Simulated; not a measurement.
The reference is MgSe in the rock salt structure (space group Fm-3m, No. 225; a = 5.4496 Å). Axes: x, y, z lie along the cube axes.

Structures relaxed with PBEsol, PAW, 420 eV (without spin-orbit coupling).

Base:

Simulated powder pattern, Mo Kα, λ = 0.71073 Å (kinematic, ideal powder, no thermal factors, no anomalous dispersion; the 10 strongest lines at most, above 2 %, up to 2θ = 40°):

| 2θ (°) | I/Imax (%) | hkl |
|---|---|---|
| 12.97 | 50 | (111) |
| 14.99 | 100 | (200) |
| 21.26 | 77 | (220) |
| 24.98 | 26 | (311) |
| 26.11 | 28 | (222) |
| 30.24 | 13 | (400) |
| 33.03 | 11 | (331) |
| 33.91 | 37 | (420) |
| 37.26 | 27 | (422) |
| 39.61 | 8.6 | (511) |

After one change:

Simulated powder pattern, Mo Kα, λ = 0.71073 Å (kinematic, ideal powder, no thermal factors, no anomalous dispersion; the 10 strongest lines at most, above 2 %, up to 2θ = 40°):

| 2θ (°) | I/Imax (%) |
|---|---|
| 13.08 | 74 |
| 14.99 | 100 |
| 15.37 | 47 |
| 21.26 | 39 |
| 21.53 | 75 |
| 25.04 | 26 |
| 26.34 | 41 |
| 33.91 | 18 |
| 34.09 | 18 |
| 37.43 | 26 |

**Question.** Which change produced these results?
A) uniaxial strain ε_zz = +2.00 %
B) uniaxial strain ε_zz = −2.50 %
C) uniaxial strain ε_zz = +3.00 %
D) uniaxial strain ε_zz = +2.50 %

**Answer.** B, uniaxial strain ε_zz = −2.50 %. Its volume per atom is 19.72 Å³ against 20.23 Å³, and its space group is I4/mmm (No. 139).

Whether these cells are dynamically stable was not tested.
